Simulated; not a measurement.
The parent structure is SiC in the zinc blende structure (space group F-43m, No. 216; a = 4.380 Å). Axes: x, y, z lie along the cube axes.

Calculations: PBE (plane waves to 420 eV, PAW, without spin-orbit coupling).

For the base:

| Property | Value |
|---|---|
| Valence-band top at Γ | 0.00, 0.00, 0.00 eV |
| Band gap | 1.37 eV |
| Electron mass | 0.68 mₑ along k, 0.23 mₑ across (at X) |

Modification: the cell is compressed by 0.50 % along z with no lateral relaxation; the atoms relax in the strained cell.

Task: How does this affect the energy relative to the base, valence-band top at Γ, band gap, stress and electron mass?

Result: The energy increases by 0.3 meV/atom; the valence-band top at Γ (three highest levels, from the VBM) goes from 0.00, 0.00, 0.00 eV to 0.00, -0.03, -0.03 eV; the band gap shrinks by 0.057 eV to 1.32 eV; the stress (xx, yy, zz, yz, xz, xy; compression positive) comes out as (0.65, 0.65, 1.92, 0.00, 0.00, 0.00) GPa; the electron mass changes from 0.68 mₑ along k, 0.23 mₑ across (at X) to 0.66 mₑ along k, 0.23 mₑ across (at X).

Effective masses come from finite differences of ±0.01 Å⁻¹. Along k means along the line from Γ to the band edge. Whether these cells are dynamically stable was not tested.

The program is a code for electronic structure.
